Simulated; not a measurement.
Take LiF in the rock salt structure (space group Fm-3m, No. 225; a = 4.068 Å) as the base. Axes: x, y, z lie along the cube axes.

Structures relaxed with plane-wave PAW DFT at the PBE level (unnamed code 420 eV), no spin-orbit coupling.

Base:

Simulated powder pattern, Cu Kα1, λ = 1.54056 Å (kinematic, ideal powder, no thermal factors, no anomalous dispersion; the 10 strongest lines at most, above 2 %, up to 2θ = 90°):

| 2θ (°) | I/Imax (%) | hkl |
|---|---|---|
| 38.29 | 75 | (111) |
| 44.51 | 100 | (200) |
| 64.76 | 50 | (220) |
| 77.81 | 12 | (311) |
| 81.98 | 14 | (222) |

The change: biaxial strain +1.00 %, plane normal [001], relaxed out of plane (Cartesian); in-plane vectors clamped, the third vector and the atoms free.

Question: Predict the new powder pattern.

Answer: 
Simulated powder pattern, Cu Kα1, λ = 1.54056 Å (kinematic, ideal powder, no thermal factors, no anomalous dispersion; the 10 strongest lines at most, above 2 %, up to 2θ = 90°):

```json
[
 {"2θ (°)": "38.14", "d (Å)": "2.358", "I/Imax (%)": "100", "hkl": "(111)"},
 {"2θ (°)": "44.04", "d (Å)": "2.054", "I/Imax (%)": "91", "hkl": "(200)"},
 {"2θ (°)": "44.90", "d (Å)": "2.017", "I/Imax (%)": "43", "hkl": "(002)"},
 {"2θ (°)": "64.05", "d (Å)": "1.453", "I/Imax (%)": "23", "hkl": "(220)"},
 {"2θ (°)": "64.71", "d (Å)": "1.439", "I/Imax (%)": "45", "hkl": "(202)"},
 {"2θ (°)": "77.05", "d (Å)": "1.237", "I/Imax (%)": "11", "hkl": "(311)"},
 {"2θ (°)": "78.27", "d (Å)": "1.220", "I/Imax (%)": "5.3", "hkl": "(113)"},
 {"2θ (°)": "81.60", "d (Å)": "1.179", "I/Imax (%)": "19", "hkl": "(222)"}
]
```

The indices refer to the base's conventional cell; one index is shown for lines that coincide. The space group is now I4/mmm (No. 139).

Stability against distortions was not tested.
